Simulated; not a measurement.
Start from Ge in the diamond structure (space group Fd-3m, No. 227; a = 5.762 Å).

The other end (x = 1) is Si in the diamond structure (space group Fd-3m, No. 227): 20.46 Å³/atom, gap 0.61 eV.

Computed with PBE (plane waves to 420 eV, PAW, no SOC).

For the base:

The band gap is zero.

It is then changed as follows: a fraction x = 0.375 of the Ge sites is given to Si, ordered in a cell of 8 atoms (starting symmetry P-4m2) and fully relaxed.

Tabulated Pauling electronegativity and covalent radius: Ge 2.01, 1.20 Å; Si 1.90, 1.11 Å.

Starting cell:

```
CELL_PARAMETERS angstrom
     -2.82796     0.00000    -2.82796
     -2.82796     0.00000     2.82796
      0.00000    11.31182     0.00000
ATOMIC_POSITIONS crystal
  Ge 0.00000 0.00000 0.25000
  Si 0.50000 0.50000 0.50000
  Si 0.00000 0.00000 0.75000
  Si 0.50000 0.50000 0.00000
  Ge 0.50000 0.00000 0.37500
  Ge 0.00000 0.50000 0.62500
  Ge 0.50000 0.00000 0.87500
  Ge 0.00000 0.50000 0.12500
```

Problem. What does the calculation give for the gap character after the change?

Solution. The gap character (in this cell's own zone, which can be folded) amounts to indirect, Γ → X.

Problem. Predict the new valence-band top at Γ.

Solution. The valence-band top at Γ (three highest levels, from the VBM) is 0.00, 0.00, -0.02 eV.

Problem. Estimate the effect on the band gap.

Solution. The band gap changes from zero to 0.46 eV.

These are small ordered cells, not random alloys; other orderings at the same x differ. Stability against distortions was not tested. The zero or small gap of Ge can change with the level of theory. Labels are those of the standard path for the cell's own space group.

The program is a first-principles code.
